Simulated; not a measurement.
# The (10-1) surface of monoclinic ZrO2 in its 1x1 cell (cut with top plane O, bottom plane O), outermost plane spacing 0.60 Å in the ideal cut

Computed with PBE (plane waves to 420 eV, PAW).

Model: 36-atom slab, O24Zr12, 11.8 Å thick at the start, 5x4x1 mesh, Fermi-Dirac 0.025 eV, dipole correction, all atoms relaxed; symmetry of the start imposed; no spin, no spin-orbit, no U.

surface energy (mean of both faces): 1.22 J/m²
surface energy before relaxation: 1.75 J/m²
ionisation potential (bulk valence edge below the top vacuum level): 6.64 eV
electron affinity (the ionisation potential less the bulk band gap): 2.99 eV
energy released by relaxation: 2.38 eV
cost: around 40 core-minutes (rough)
